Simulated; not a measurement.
Consider the reaction energy. Reaction: SiC (3C, zinc blende) + Ta (bcc) → TaC (rock salt) + Si (diamond). A negative value means that the right-hand side lies lower.

TaC (rock salt, Fm-3m), 2 atoms in the cell, k-point mesh 14×14×14 on the run's own vectors.
```yaml
crystal:
  lattice:
    - [0.00000, 2.23792, 2.23792]
    - [2.23792, 0.00000, 2.23792]
    - [2.23792, 2.23792, 0.00000]
  atoms:
    - { symbol: Ta, position: [0.00000, 0.00000, 0.00000] }
    - { symbol: C, position: [0.50000, 0.50000, 0.50000] }
```

Si (diamond, Fd-3m), 2 atoms in the cell, k-point mesh 10×10×10 on the run's own vectors. Conventional cell: a = 5.470 Å, b = 5.470 Å, c = 5.470 Å, α = 90.00°, β = 90.00°, γ = 90.00°.

SiC (3C, zinc blende, F-43m), 2 atoms in the cell, k-point mesh 14×14×14 on the run's own vectors.
```cif
data_C4Si4
_chemical_formula_sum 'Si4 C4'
_space_group_name_H-M_alt 'F-43m'
_space_group_IT_number 216
_space_group_name_Hall 'F -4 2 3'
_cell_length_a 4.37970
_cell_length_b 4.37970
_cell_length_c 4.37970
_cell_angle_alpha 90.000
_cell_angle_beta 90.000
_cell_angle_gamma 90.000
loop_
_atom_site_label
_atom_site_type_symbol
_atom_site_symmetry_multiplicity
_atom_site_Wyckoff_symbol
_atom_site_fract_x
_atom_site_fract_y
_atom_site_fract_z
_atom_site_occupancy
Si1 Si 4 c 0.25000 0.25000 0.25000 1
C1 C 4 a 0.00000 0.00000 0.00000 1
```
(The calculation used a cell of 2 atoms; values per cell refer to that cell.)

Ta (bcc, Im-3m), 1 atom in the cell, k-point mesh 26×26×26 on the run's own vectors. Conventional cell: a = b = c = 3.3206 Å, α = β = γ = 90.00°.

All numbers come from an electronic-structure code, plane waves with PAW, its PAW set soft_1, cutoff 500 eV. The structures are at rest with PBE; other levels are single points on them. Neutral cells; Fermi-Dirac smearing of at most 0.10 eV in the solids, energies taken to zero width. The lattices are those relaxed with PBE, so at other levels the solids can be strained. A dispersion term (D3(BJ), or D4 for r2SCAN) was computed beside these levels and is taken off wherever the name lacks it. Static lattices, no vibrational contributions. Spin-orbit coupling is left out.

**Question.** What is the computed value (r2SCAN)?

**Answer.** -0.78 eV, for SiC (3C, zinc blende) + Ta (bcc) → TaC (rock salt) + Si (diamond).
